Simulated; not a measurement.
Base system: ZnF$_{2}$ in the rutile structure (space group P4_2/mnm, No. 136; a = 4.717 Å, c = 3.129 Å). Axes: x, y, z lie along a, b, c of the conventional cell.

Method: plane-wave PAW DFT at the PBEsol level (unnamed code 420 eV), no SOC.

Modification: uniaxial strain ε_zz = −2.40 %, all other strain components held at zero, atoms relaxed at fixed cell.

Task: Predict the stress tensor and what it implies for the stiffness.

Result: Stress of the strained cell less that of the base (GPa, compression positive):
```
   2.39    0.00    0.00
   0.00    2.39    0.00
   0.00    0.00    5.01
```

Then −Δσ_ii/ε with ε = -0.0240 gives secant stiffness values (nonlinear terms included at this strain): C33 ≈ 209 GPa, C13 ≈ 99 GPa and C23 ≈ 99 GPa.

As a check, the harmonic strain energy −½ V₀ Δσ:ε is 4.4 meV/atom; the computed energy rise is 4.3 meV/atom.

Stability against distortions was not tested.
